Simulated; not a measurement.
Band offsets of LiBr less CaS at a (001) junction, both in the rock salt type on the lattice of CaS, plain interfaces, from a 6/6 superlattice relaxed at PBE. Every level ran on that geometry; hybrids on coarser meshes.

Levels used, each named beside its values: PBE (plane waves to 420 eV, PAW); HSE06 (plane waves to 420 eV, PAW). Geometries and values that name no level are of the first. Spin–orbit coupling is left out; PBE gaps are too small against experiment. Its k-point mesh 6×6×1, Fermi–Dirac width 0.01 eV. HSE06 ran on meshes of its own (5×5×4, 4×4×1); its edges and gaps are taken over the mesh and over extra points off it, mostly where PBE has its edges.

| level | valence offset (eV) | conduction offset (eV) | alignment |
|---|---|---|---|
| PBE | -0.81 | +1.49 | type I |
| HSE06 edges, PBE line-up | ? | ? | ? |
| HSE06 | ? | ? | – |

Complete the blanks.


- HSE06 edges, PBE line-up, valence offset (eV): -1.02
- HSE06 edges, PBE line-up, conduction offset (eV): +1.43
- HSE06 edges, PBE line-up, alignment: type I
- HSE06, valence offset (eV): -0.91
- HSE06, conduction offset (eV): +1.54

Against the last row, PBE's valence offset differs by +0.10 eV and its conduction offset by -0.05 eV (PBE less that row).
